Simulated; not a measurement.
# Resistivity of Ta (Im-3m) against temperature

Phonon-limited resistivity of Ta (Im-3m), the mean of three axes that agree within 2 %; conventional cell a = 3.282 Å, b = 3.282 Å, c = 3.282 Å, α = 90.00°, β = 90.00°, γ = 90.00°, held at all temperatures. Calculation: PBEsol, DFPT electron-phonon coupling, linearised Boltzmann equation (plane waves, PAW, scalar-relativistic). Geometry: relaxed with this functional, without spin-orbit coupling. The complete rows start at 200 K or above; rows over 80 μΩ·cm, or moving by over 2.5 % with the electron mesh, are left out.

Here T stands for T and ρ for ρ.

```csv
T (K),ρ (μΩ·cm)
100,?
200,8.1
250,10.4
273,11.4
300,12.6
350,14.8
400,17.0
500,21.4
```

**Question.** Fit ρ against T with a straight line, and predict the withheld value at T = 100.

**Answer.** With u = T - 325, the rows have u = -125.00, -75.00, -52.00, -25.00, 25.00, 75.00, 175.00. Means: u -0.28571, ρ 13.67. About the means, the sum of products is 2717.0 and the sum of squares of u is 61453; the slope is their ratio. Least squares gives ρ = 13.68 + 0.04421·u. Residuals (row less fit): -0.05, 0.04, 0.02, 0.03, 0.01, 0.00, -0.02; standard error 0.03 (degrees of freedom: 5). At 300 K the line gives a temperature coefficient (1/ρ)·dρ/dT of about 3.5 × 10⁻³ per K; a resistivity strictly proportional to T would have 3.3 × 10⁻³. At the withheld row, u = -225.00, so ρ = 13.68 + 0.04421 × (-225.00) = 3.73 μΩ·cm. The calculation gives 3.4 μΩ·cm, 0.33 μΩ·cm below the prediction (1.8 % of the range of ρ with the withheld row included). The row lies outside the fitted rows, so this is an extrapolation.

At 100 K ρ/T is 16 % lower than at 200 K, as phonons begin to freeze out (Bloch-Grüneisen).  Residuals can be curvature or mesh error rather than random scatter, so the standard error can understate the doubt. Series whose upper rows bend far from a line aren't tabulated. The self-energy correction of the phonons moved the coupling by about 2 %. A metal at this level (no band gap). Only scattering by harmonic phonons is included (no impurities, grain boundaries, electron-electron scattering or thermal expansion). Spin-orbit coupling is left out, which matters with elements this heavy. The run warned that the eigensolver left some states short of its tolerance. Halving the electron mesh (36x36x36) moves the resistivity by up to 2 %. Smearing 0.20 eV; phonons on a 6x6x6 q mesh, which this run doesn't test and which matters most at low temperature.
